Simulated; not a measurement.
Starting structure for the (111) surface of rock-salt AgCl in its 1x1 cell (cut with top plane Ag, bottom plane Cl), relaxed from an ideal cut (the real face may reconstruct), with unlike faces, outermost plane spacing 1.62 Å in the ideal cut, from a spin-polarised start.

```
CELL_PARAMETERS angstrom
      3.96687     0.00000     0.00000
     -1.98343     3.43541     0.00000
      0.00000     0.00000    27.50000
ATOMIC_POSITIONS crystal
  Cl 0.66667 0.33333 0.29389
  Ag 0.33333 0.66667 0.35278
  Cl 0.00000 0.00000 0.41167
  Ag 0.66667 0.33333 0.47056
  Cl 0.33333 0.66667 0.52944
  Ag 0.00000 0.00000 0.58833
  Cl 0.66667 0.33333 0.64722
  Ag 0.33333 0.66667 0.70611
```

Computed with PBE (plane waves to 420 eV, PAW).

Model: 8-atom slab, Ag4Cl4, 11.3 Å thick at the start, 7x7x1 mesh, Fermi-Dirac 0.025 eV, dipole correction, all atoms relaxed; symmetry of the start imposed; spin-polarised from one start with parallel moments (other orders not tried), no spin-orbit, no U.

Task: Which atoms move most when this structure relaxes, how far, and what energy is gained?

Result: the energy falls by 0.55 eV. The run ends with a moment of 0.0 μB a cell, a value that depends on the mesh. Moves over a fifth of the largest (Å, atoms counted from 1):

| atom | Δx | Δy | Δz |
|---|---|---|---|
| Ag2 | 0.00 | 0.00 | -0.42 |
| Cl7 | 0.00 | 0.00 | 0.31 |
| Ag4 | 0.00 | 0.00 | -0.23 |
| Cl1 | 0.00 | 0.00 | 0.21 |
| Cl5 | 0.00 | 0.00 | 0.20 |
| Cl3 | 0.00 | 0.00 | 0.14 |
| Ag6 | 0.00 | 0.00 | -0.13 |

Path of the relaxation:

| step | E − E_final (eV) |
|---|---|
| 1 | 0.549 |
| 2 | 0.249 |
| 3 | 0.027 |
| 4 | 0.006 |
| 6 | 0.000 |
